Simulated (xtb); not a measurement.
xtb 6.7.1, GFN2-xTB: V(O)(OiPr)(Me)2 (CC(C)[O][V]([CH3])([CH3])=[O]), 21 atoms. The geometry is a generated start, not checked to be a minimum at this level.

| Item | Result |
|---|---|
| method | GFN2-xTB |
| --acc | 1 (default) |
| --etemp (K) | 300 (default) |
| detailed input (--input) | none: ANC optimiser, Lindh (1995) Hessian, microcycle=20, maxdispl=1.0, hlow=0.01 (default) |
| basis functions | 51 |
| valence electrons | 50 |

```xyz
21

V     -0.0457    -0.3284     1.4150
O      0.9996    -0.3792     2.5091
O      0.2884    -0.0372    -0.1168
C      1.0439     0.2571    -1.2183
C      0.9244     1.7528    -1.5422
C      0.6034    -0.6152    -2.4014
H      2.1012     0.0281    -0.9730
H     -0.0995     1.9892    -1.8287
H      1.5935     2.0157    -2.3575
H      1.1878     2.3328    -0.6569
H      0.6212    -1.6633    -2.1030
H     -0.4101    -0.3510    -2.6992
H      1.2717    -0.4748    -3.2465
C     -0.8929    -2.1502     1.5515
H     -1.8930    -2.0519     1.1035
H     -1.0018    -2.4565     2.5959
H     -0.3610    -2.9462     1.0244
C     -1.2859     1.0857     2.1281
H     -0.8209     2.0299     2.4209
H     -1.7669     0.6615     3.0184
H     -2.0574     1.3011     1.3766
```

Charge 0 and multiplicity 1 are set for this test and not shown to be the ground state.

The structure is relaxed from this start with --opt LEVEL for the levels crude, sloppy, loose, lax, normal, tight, vtight, extreme, once each. Up to the end of the extreme run atoms move by at most 4.1 Å along an axis.

Task: What is the loosest level that ends within 20 meV of the extreme run, and how many cycles does it take?

Result: normal: 150 cycles against 177, ending 1.4 meV above.

```json
[
 {"level": "crude", "cycles": "1", "energy above the extreme run (meV)": "160", "gradient norm (eV/Å)": "0.073"},
 {"level": "sloppy", "cycles": "1", "energy above the extreme run (meV)": "160", "gradient norm (eV/Å)": "0.073"},
 {"level": "loose", "cycles": "1", "energy above the extreme run (meV)": "160", "gradient norm (eV/Å)": "0.073"},
 {"level": "lax", "cycles": "1", "energy above the extreme run (meV)": "160", "gradient norm (eV/Å)": "0.073"},
 {"level": "normal", "cycles": "150", "energy above the extreme run (meV)": "1.4", "gradient norm (eV/Å)": "0.050"},
 {"level": "tight", "cycles": "163", "energy above the extreme run (meV)": "0.11", "gradient norm (eV/Å)": "0.014"},
 {"level": "vtight", "cycles": "171", "energy above the extreme run (meV)": "under 0.01", "gradient norm (eV/Å)": "0.0087"},
 {"level": "extreme", "cycles": "177", "energy above the extreme run (meV)": "—", "gradient norm (eV/Å)": "0.0023"}
]
```
